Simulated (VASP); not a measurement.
## SiC: energy against volume

SiC (zinc blende, F-43m, 10.360 Å³/atom and stress up to 0.27 GPa in the unstrained cell, cube axes along x, y and z) under an equal strain ε along all three axes. PBEsol in VASP (plane waves, PAW), 600 eV, 12×12×12 Γ-centred mesh, Gaussian smearing 0.05 eV; ions are relaxed, or left where forces stay under 0.02 eV/Å, within the symmetry of each cell.

Here V stands for volume and E for E less E0.

| volume (Å³/atom) | E less E0 (meV/atom) | pressure (GPa) |
|---|---|---|
| 9.751 | 26.77 | 14.75 |
| 9.901 | 14.76 | 10.64 |
| 10.053 | 6.38 | 6.78 |
| 10.206 | 1.52 | 3.15 |
| 10.360 | 0.00 | -0.27 |
| 10.516 | 1.69 | -3.47 |
| 10.674 | 6.47 | -6.47 |
| 10.833 | 14.18 | -9.28 |
| 10.994 | 24.70 | -11.92 |
| 11.321 | ? | ? |

Taking the third-order Birch-Murnaghan form, a cubic in V^(-2/3) for E over the 9 complete rows: With u = V^(-2/3) - 0.211, the rows have u = 0.008096, 0.005877, 0.003686, 0.001535, -0.000577, -0.002663, -0.004724, -0.006747, -0.008746. Least squares gives E = 0.100 + 367.53·u + 362590·u² - 129332·u³. Residuals (row less fit): -0.003, 0.003, 0.005, 0.002, -0.009, -0.005, 0.001, 0.014, -0.008; standard error 0.009 (degrees of freedom: 5). Its minimum lies at u = -0.000507, so V0 = (0.210493)^(-3/2) = 10.35. There d²E/du² = 725600 and d³E/du³ = -776000, so B0 = (4/9) × 10.35^(-7/3) × 725600 × 0.160218 = 221 GPa (the last factor turns the table's units into GPa).

Q: What does the fit predict for E at V = 11.321, and how far is the calculated value from it?

A: u = -0.012660, so E = 0.100 + 367.53 × (-0.012660) + 362590 × (-0.012660)² - 129332 × (-0.012660)³ = 53.824 meV/atom. The calculation gives 53.70 meV/atom, 0.124 meV/atom below the prediction (0.2 % of the range of E in the table). The row lies outside the fitted rows, so this is an extrapolation. From the scatter of the fitted rows alone, a prediction at this place has a standard error of 0.037 meV/atom, so the miss is 3.4 times that. The fit uses the volumes as rounded in the table, and that rounding contributes to both the scatter and the miss.

Other structures, which can take over under pressure, weren't tried. The same form fitted to the pressure column gives B0' = 3.9. Rows are the converged runs of the series near zero and its far end; series whose fitted rows scatter by over a few per cent of the range, as at a crossing or softening among them, aren't shown in this form.
